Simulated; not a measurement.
An input for (Ga,W)N alloy cell GaW7N8 (rock salt start):

Input:
```yaml
crystal:
  lattice:
    - [-0.000000023, 4.360530295, 4.360530547]
    - [4.360530541, 0.000000006, 4.360530518]
    - [4.360530468, 4.360530194, 0.000000078]
  atoms:
    - { symbol: Ga, position: [0.000009858, -0.000003471, -0.000008967] }
    - { symbol: W, position: [0.000000051, -0.000001311, 0.499999375] }
    - { symbol: W, position: [0.000001123, 0.499999471, -0.000001249] }
    - { symbol: W, position: [-0.000000874, 0.500001362, 0.500000488] }
    - { symbol: W, position: [0.499999365, 0.000001207, 0.000000629] }
    - { symbol: W, position: [0.500001896, -0.000000584, 0.499998414] }
    - { symbol: W, position: [0.500000366, 0.499998118, -0.000000147] }
    - { symbol: W, position: [0.500011467, 0.499996856, 0.499989916] }
    - { symbol: N, position: [0.250004967, 0.249997766, 0.249997489] }
    - { symbol: N, position: [0.232712596, 0.232720783, 0.767285991] }
    - { symbol: N, position: [0.232711212, 0.767285448, 0.232721705] }
    - { symbol: N, position: [0.232714117, 0.767280901, 0.767284958] }
    - { symbol: N, position: [0.76728249, 0.232713833, 0.232717534] }
    - { symbol: N, position: [0.767277908, 0.232718424, 0.767289209] }
    - { symbol: N, position: [0.767280305, 0.767287453, 0.232720138] }
    - { symbol: N, position: [0.749993158, 0.750003735, 0.750004521] }
basis:
  ecutwfc: 420
  ecutrho_ratio: 4
  xc_grid: 2
kpoints:
  mp_grid: { grid: [5, 5, 5] }
hamiltonian:
  xc: pbe
  dispersion: none
  pseudopotentials: { kind: paw }
scf:
  n_extra_bands: 26
  occupations: { method: fermi_dirac, width: 0.05 }
output:
  forces: true
  stress: true
relax:
  f_tol: 0.03
  max_steps: 90
  cell: { stress_tol: 0.15 }
```

All values below come from PBE (plane waves to 420 eV, PAW). Spin–orbit coupling is left out. The cell is hypothetical, and its relaxation is held to the threefold symmetry found in the typed start, so distortions of lower symmetry, which might lie lower in energy, aren't tried. Its k-point mesh 5×5×5, Fermi–Dirac width 0.05 eV.

### Question
Write the closing report of this run, without the band table and long remarks, to eight decimals at most.

### Answer
```
SCF converged after 7 iterations
Free energy (F): -79547.981736 eV
Harris-Foulkes:  -79547.981736 eV  (|F-HF|=0.00e0)
Internal energy: -79547.923608 eV  (E = F + TS)
E sigma→0 (E₀):  -79547.952672 eV
Entropy (-TS):   -0.058127 eV (-3.633 meV/atom)
Fermi energy:    21.731875 eV
--- Per-component energies (eV) ---
  E_band       = -288.675493
  E_kinetic    = 4335.617930
  E_local      = -6652.023374  (includes V_loc(G=0)·N_el)
  E_nonlocal   = 797.984428
  E_hartree    = 2512.177490
  E_xc         = -2422.605802
  E_vxc        = -2347.313895  (∫ρ·V_xc dr)
  E_paw        = -62949.031621  (= ΣΔE_a)
  E_vpaw       = -1447.295740  (= ΣTr[D̂ρ^β])
  E_aug_tail   = 0.000167  (compensation charges beyond the density's cutoff)
  E_ewald      = -15170.042827
  E_smearing   = -0.058127  (= −TS)
  E_closure    = 0.000000  (closes the sum)
  Σ components = -79547.981736   (vs F -79547.981736, Δ=0.00e0)
--- Forces (eV/Å), atoms counted from 1 ---
  atom   1  Ga    -0.00103765     0.00103765     0.00103765
  atom   2  W     -0.00204425     0.00204425    -0.00292135
  atom   3  W     -0.00204425    -0.00292135     0.00204425
  atom   4  W      0.00292135     0.00204425     0.00204425
  atom   5  W      0.00470733    -0.00439741    -0.00439741
  atom   6  W      0.00439741    -0.00470733    -0.00439741
  atom   7  W      0.00439741    -0.00439741    -0.00470733
  atom   8  W      0.00250705    -0.00250705    -0.00250705
  atom   9  N     -0.00084305     0.00084305     0.00084305
  atom  10  N     -0.00323355     0.00323355     0.00012255
  atom  11  N     -0.00323355     0.00012255     0.00323355
  atom  12  N     -0.00012255     0.00323355     0.00323355
  atom  13  N     -0.00473427     0.00154445     0.00154445
  atom  14  N     -0.00154445     0.00473427     0.00154445
  atom  15  N     -0.00154445     0.00154445     0.00473427
  atom  16  N      0.00145106    -0.00145106    -0.00145106
  max |Σ_I F_I| component: 4.22e-7 eV/Å
--- Stress (GPa, compression-positive) ---
       -0.007486       0.002156       0.002156
        0.002156      -0.007486      -0.002156
        0.002156      -0.002156      -0.007486
  P = ⅓ Tr σ = -0.0075 GPa (-0.075 kbar)
--- Relaxed structure (16 steps of the walk, 16 accepted, 2 SCFs on fresh bases) ---
  F+E_penalty+E_count = -79547.98173586 eV   max|allowed force component| = 4.734e-3 eV/Å   (the final SCF, on the basis selected at the relaxed cell)
  cell:  # Å, volume = 164.3248 Å³
    - [-0.13338102, 4.41505102, 4.41505102]
    - [4.28167000, 0.0, 4.28167000]
    - [4.28167000, 4.28167000, 0.0]
  atoms:
    - { symbol: Ga, position: [0.05910744, -0.01970248, -0.01970248] }
    - { symbol: W, position: [-0.03329624, -0.02789549, 0.53059586] }
    - { symbol: W, position: [-0.03329624, 0.53059586, -0.02789549] }
    - { symbol: W, position: [-0.03329624, 0.53059586, 0.53059586] }
    - { symbol: W, position: [0.49243654, 0.02586033, 0.02586033] }
    - { symbol: W, position: [0.49243654, 0.02586033, 0.45584279] }
    - { symbol: W, position: [0.49243654, 0.45584279, 0.02586033] }
    - { symbol: W, position: [0.55288173, 0.48237276, 0.48237276] }
    - { symbol: N, position: [0.19220499, 0.26926500, 0.26926500] }
    - { symbol: N, position: [0.25968918, 0.26520689, 0.73755197] }
    - { symbol: N, position: [0.25968918, 0.73755197, 0.26520689] }
    - { symbol: N, position: [0.25968918, 0.73755197, 0.73755197] }
    - { symbol: N, position: [0.78962883, 0.21811157, 0.21811157] }
    - { symbol: N, position: [0.78962883, 0.21811157, 0.77414802] }
    - { symbol: N, position: [0.78962883, 0.77414802, 0.21811157] }
    - { symbol: N, position: [0.67043091, 0.77652303, 0.77652303] }
```

Cost: about 4 core-minutes (a rough figure).
